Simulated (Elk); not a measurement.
Elk run on TaS2 (P-3m1, 3 atoms in the cell): self-consistent single point.

Method: PBE, all-electron FP-LAPW, Elk's shipped species files, APW+lo basis with extra local orbitals run with Elk.

The change in words: lattice scaled by 0.98. Reference geometry:
```
CELL_PARAMETERS angstrom
      3.35444     0.00000     0.00000
     -1.67722     2.90503     0.00000
      0.00000     0.00000     6.11617
ATOMIC_POSITIONS crystal
  Ta 0.00000 0.00000 0.00000
  S  0.66667 0.33333 0.75428
  S  0.33333 0.66667 0.24572
```

Reference input (self-consistent single point, DFT, PBE, all-electron FP-LAPW, Elk's shipped species files, APW+lo basis with extra local orbitals): xctype = 20; rgkmax = 7.5; swidth = 0.00499791 Ha; ngridk = 9 9 5; tforce = true; gmaxvr = 18 1/bohr; lmaxapw = 10; lmaxo = 8; nxlo = 2; lorbcnd = true; lradstp = 2; nrmtscf = 2. This run's input differs from it in these lines:

```diff
@@ -43,5 +43,5 @@
 avec
-    6.3389807664   -0.0000000710    0.0000000000
-   -3.1694903217    5.4897184133    0.0000000000
-    0.0000000000    0.0000000000   11.5578843419
+    6.2122006885    0.0000004576    0.0000000000
+   -3.1061007405    5.3799233809    0.0000000000
+    0.0000000000    0.0000000000   11.3267273732
```

Output (repeated stretches shortened):

```
│ Self-consistent loop started │
│ Loop number : 1 │
 total energy                :     -16424.3882330
│ Loop number : 2 │
 total energy                :     -16424.7795229
RMS change in Kohn-Sham potential (target) :   0.2751706775     (  0.1000000000E-05)
Absolute change in total energy (target)   :   0.3912898174     (  0.1000000000E-03)
│ Loop number : 3 │
 total energy                :     -16424.1772003
RMS change in Kohn-Sham potential (target) :   0.2677481650     (  0.1000000000E-05)
Absolute change in total energy (target)   :   0.5045001081     (  0.1000000000E-03)
│ Loop number : 4 │
   [... lines left out ...]
Absolute change in total energy (target)   :   0.3396776738E-03 (  0.1000000000E-03)
│ Loop number : 15 │
 total energy                :     -16424.6784879
RMS change in Kohn-Sham potential (target) :   0.1801483629E-06 (  0.1000000000E-05)
Absolute change in total energy (target)   :   0.1943778734E-03 (  0.1000000000E-03)
│ Loop number : 16 │
 total energy                :     -16424.6784919
RMS change in Kohn-Sham potential (target) :   0.4906484374E-07 (  0.1000000000E-05)
Absolute change in total energy (target)   :   0.5258715464E-04 (  0.1000000000E-03)
Convergence targets achieved

│ Loop number : 17 │

Energies :
 Fermi                       :     0.313559422899
 total energy                :     -16424.6784924

Density of states at Fermi energy :    37.88585021
 (states/Hartree/unit cell)

Estimated indirect band gap :   0.8002875960E-03
 from k-point      7 to k-point      2
Estimated direct band gap   :   0.2762419725E-01
 at k-point      1

Charges :
 core                        :    66.00000000
 valence                     :    39.00000000
 interstitial                :    6.114115968
 muffin-tins (core leakage)
  species :    1 (Ta)
   atom    1                 :    71.04205166     (  0.1641435809E-05)
  species :    2 (S)
   atom    1                 :    13.92191619     (  0.3168885990E-03)
   atom    2                 :    13.92191619     (  0.3168885990E-03)
   [... lines left out ...]
   total force               :     0.00000000   -0.00000000   -0.03083707
   total magnitude           :     0.03083707
  atom :    2
   Hellmann-Feynman          :     0.00000000   -0.00000000    0.48226790
   IBS                       :    -0.00000000    0.00000000   -0.45143084
   total force               :    -0.00000000    0.00000000    0.03083707
   total magnitude           :     0.03083707
```

The run converged in 17 iterations. The count includes the last loop, which Elk runs after its targets are met. 

The starting cell comes from a database of computed structures (which also holds hypothetical and non-ambient phases and stackings), without a prior relaxation at this level. Its lattice was rescaled by a random factor within 2.5 % of one. For this run, on top of that: lattice scaled by 0.98. Spin-orbit coupling is off. Spin polarisation is off. Values depend on the basis (sphere radii, cutoffs, local orbitals), which need not be converged. The log's line on a gap gives a spacing of levels on this mesh, which the program prints for metals too.
